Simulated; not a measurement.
## Pressure series in SrZrO3

Consider SrZrO3 in the cubic perovskite structure (space group Pm-3m, No. 221).

```yaml
crystal:
  lattice:
    - [4.12994, 0.00000, 0.00000]
    - [0.00000, 4.12994, 0.00000]
    - [0.00000, 0.00000, 4.12994]
  atoms:
    - { symbol: Sr, position: [0.50000, 0.50000, 0.50000] }
    - { symbol: Zr, position: [0.00000, 0.00000, 0.00000] }
    - { symbol: O, position: [0.00000, 0.50000, 0.00000] }
    - { symbol: O, position: [0.50000, 0.00000, 0.00000] }
    - { symbol: O, position: [0.00000, 0.00000, 0.50000] }
```

Cell and atoms are relaxed at each pressure.

Levels (PAW): PBEsol (420 eV, spin-orbit coupling left out); HSE06 (420 eV, no SOC).

```
pressure (GPa)  band gap, PBEsol (eV)  band gap, HSE06 (eV)
--------------  ---------------------  --------------------
-2                               3.28                  4.87
-1                               3.29                  4.88
0                                3.31                  4.90
0.3                                 ?                     ?
1.5                              3.32                  4.92
3                                3.34                  4.94
5                                3.36                  4.97
7.5                              3.39                  5.00
10                               3.41                  5.03
```

### Question
Fit E_g = E₀ + αP + βP² to the rows shown and predict the withheld row.

### Answer
Least squares on the printed values gives 

- PBEsol: E₀ = 3.30 eV, α = 12.1 meV/GPa, β = -0.15 meV/GPa² (largest residual 0.01 eV); this predicts 3.31 eV, and the run gives 3.31 eV, in agreement
- HSE06: E₀ = 4.90 eV, α = 14.8 meV/GPa, β = -0.16 meV/GPa² (largest residual 0.00 eV); this predicts 4.90 eV, and the run gives 4.90 eV, in agreement.

Single points use the geometry relaxed with PBEsol. HSE06 gaps are upper bounds (no full band path). Load acts through the strain it causes; cell and atoms are relaxed under it. Whether these cells are dynamically stable was not tested. No other phases were tried under pressure. Many cubic perovskites are stable only at high temperature; tilts and polar distortions were not tested.
